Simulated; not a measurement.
Base system: TiPbO₃ in the cubic perovskite structure (space group Pm-3m, No. 221; a = 3.966 Å).

The values are results of an electronic-structure code, PBE, PAW, cutoff 420 eV, no SOC, not measurements.

One change was made to it. Results:

| quantity | base | after |
|---|---|---|
| volume per atom | 12.48 Å³ | 9.72 Å³ |
| band gap | 1.66 eV | 1.06 eV |
| gap character | indirect, X → Γ | direct at X |

Question: Name the change that was made.
A) P = 75 GPa
B) P = 50 GPa
C) P = 3 GPa
D) P = 15 GPa
E) P = −2 GPa

Answer: A, P = 75 GPa. For comparison, the band gap in the other runs: P = 50 GPa gives 1.27 eV; P = 3 GPa gives 1.64 eV; P = −2 GPa gives 1.67 eV; P = 15 GPa gives 1.55 eV.

Spin-orbit coupling is missing from the scalar runs, and it is large for Pb. Each relaxation kept the symmetry of its starting cell; stability was not tested. The cell may lie outside the range where this phase exists. Run without spin polarisation: TiPbO3.
